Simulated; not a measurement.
Unnamed-code run on Ni (Fm-3m, 1 atom in the cell): self-consistent single point.

Computed with PBE, PAW files (plane waves; the unnamed code).

```yaml
crystal:
  lattice:
    - [0.00000, 1.74244, 1.74244]
    - [1.74244, 0.00000, 1.74244]
    - [1.74244, 1.74244, 0.00000]
  atoms:
    - { symbol: Ni, position: [0.00000, 0.00000, 0.00000], spin: 2.0 }
```
(The spins are starting values, not results.)

Reference input (self-consistent single point, DFT, PBE, plane waves, PAW files): basis.ecutwfc = 30.9 Ry; kpoints.mp_grid.grid = 21 21 21; hamiltonian.xc = pbe; hamiltonian.pseudopotentials = {kind: paw} (an earlier, softer set of the program's PAW files); magnetization.spin_polarized = true; scf.occupations.method = fermi_dirac; scf.occupations.width = 0.0073 Ry. This run's input differs from it in these lines:

Unnamed-code input:
```diff
@@ -8,3 +8,3 @@
 basis:
-  ecutwfc: 30.9 Ry
+  ecutwfc: 27.9 Ry
 kpoints:
```

The program printed (abridged):

```
SCF iter   1: F=—  HF=-5839.270576 eV  |F-HF|=—  |Δ(HF+E_count)|=         —  Δρ=1.90e-1 (↑1.90e-1 ↓8.96e-2)  dr2=7.67e-1  dr2_m=1.84e0  M=0.896 μB ∫|m|=0.957 μB  β_m=0.30  ethr=3.10e-3  ⟨swp⟩=3.2  Hψ=34912  notcnv=0
Mixer restart at iter 1: flushing history
all-band conjugate gradients solve this SCF's bands
preconditioner: auto → none
   [... lines left out ...]
SCF iter   8: F=—  HF=-5839.742847 eV  |F-HF|=—  |Δ(HF+E_count)|=   1.26e-9  Δρ=1.19e-5 (↑1.66e-6 ↓1.19e-5)  dr2=1.03e-8  dr2_m=2.82e-9  M=0.611 μB ∫|m|=0.695 μB  β_m=0.99  ethr=4.24e-10  ⟨swp⟩=2.2  Hψ=13081  notcnv=0  defer=114
SCF iter   9: F=-5839.742847 eV  HF=-5839.742847 eV  |F-HF|=8.91e-11  |Δ(HF+E_count)|=  5.46e-12  Δρ=7.45e-7 (↑7.18e-7 ↓7.45e-7)  dr2=1.38e-10  dr2_m=4.30e-12  M=0.611 μB ∫|m|=0.695 μB  ethr=5.72e-11  ⟨swp⟩=2.8  Hψ=26832  notcnv=0
SCF 1 converged in 9 iterations: F = -5839.742847 eV  dr2 = 1.38e-10
Magnetization: 0.6112 μB (9.3056 up, 8.6944 down)
Absolute magnetization: 0.6960 μB (∫|ρ↑−ρ↓|, with the PAW one-centre terms)
Spin contamination: 0.0063 ħ² per cell (⟨S²⟩ above its minimum at these occupations)
Free energy (F): -5839.742847 eV
Internal energy: -5839.691199 eV  (E = F + TS)
E sigma→0 (E₀):  -5839.717023 eV
Entropy (-TS):   -0.051648 eV (-51.648 meV/atom)
Fermi energy:    18.580724 eV
--- Forces (eV/Å), atoms counted from 1 ---
  atom   1  Ni    -0.00000000     0.00000000     0.00000000
--- Stress (GPa, compression-positive) ---
        6.583475       0.000000       0.000000
        0.000000       6.583475       0.000000
       -0.000000      -0.000000       6.583475
  P = ⅓ Tr σ = 6.5835 GPa (65.835 kbar)
  The stress holds the Pulay correction. Without it, at fixed plane waves, as pw.x and ABINIT print it: P = 5.9876 GPa
```

The run converged in 9 iterations. Against the reference run the free energy rises by 2.1 meV/atom, the pressure hardly changes (6.52 to 6.58 GPa) and the size of the net moment stays at 0.61 μB/atom.

The starting cell comes from a database of computed structures (which also holds hypothetical and non-ambient phases and stackings), without a prior relaxation at this level. Its lattice was rescaled by a random factor within 2.5 % of one. With one magnetic atom in the cell only a parallel order is possible. The unnamed code's pressure includes its estimate of the finite-basis (Pulay) stress. Without the estimate this run gives 5.99 GPa. The cutoff lies below the one recommended for these files.
